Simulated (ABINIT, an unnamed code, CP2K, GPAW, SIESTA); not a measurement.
One structure in several programs: Cl (P1, 4 atoms in the cell)

Band-structure calculation.

```
Cl
1.0
    2.24000    -3.12000     0.00000
    2.24000     3.12000     0.00000
    0.00000     0.00000     8.26000
Cl
4
Direct
  0.88260   0.88360   0.89136
  0.61927   0.62147   0.40179
  0.37489   0.37869   0.60781
  0.12325   0.11624   0.09904
```

Shared settings, as the unnamed code writes them: kpoints.mp_grid.grid = 5 5 2; scf.occupations.method = fermi_dirac; scf.occupations.width = 0.01 eV. Potentials and cutoffs stand in the table.

```json
[
 {"code": "CP2K", "model": "PBE, GPW, DZVP-MOLOPT-SR-GTH basis, GTH-PBE potentials (GTH_POTENTIALS)", "gap along the path (eV)": "2.31", "smallest direct gap (eV)": "2.31", "cutoff": "grid 400 Ry"},
 {"code": "ABINIT", "model": "PBE, norm-conserving pseudopotentials (PseudoDojo nc-sr-05 PBE standard)", "gap along the path (eV)": "2.40", "smallest direct gap (eV)": "2.40", "cutoff": "29 Ha"},
 {"code": "SIESTA", "model": "GGA PBE, numerical atomic orbitals TZP, PseudoDojo PBE standard norm-conserving potentials (rewritten from UPF to PSML)", "gap along the path (eV)": "2.46", "smallest direct gap (eV)": "2.46", "cutoff": "grid 400 Ry"},
 {"code": "GPAW", "model": "PBE, GPAW PAW datasets PBE (gpaw-data 1.0.1)", "gap along the path (eV)": "2.42", "smallest direct gap (eV)": "2.42", "cutoff": "600 eV"},
 {"code": "unnamed code", "model": "PBE, default PAW files", "gap along the path (eV)": "2.42", "smallest direct gap (eV)": "2.42", "cutoff": "default"}
]
```

The spread over the programs that give each value: gap along the path within 0.15 eV; smallest direct gap within 0.15 eV.

CP2K and SIESTA use small atom-centred bases, whose incompleteness enters pressures, forces and empty levels differently from a plane-wave cutoff.

The starting cell has typed, rounded lattice constants, without a prior relaxation at this level. Its atoms were displaced at random from the sites of space group no. 64.

Left out of this page: Quantum ESPRESSO (not drawn, or without a comparable value).

Keys are those of the unnamed code.
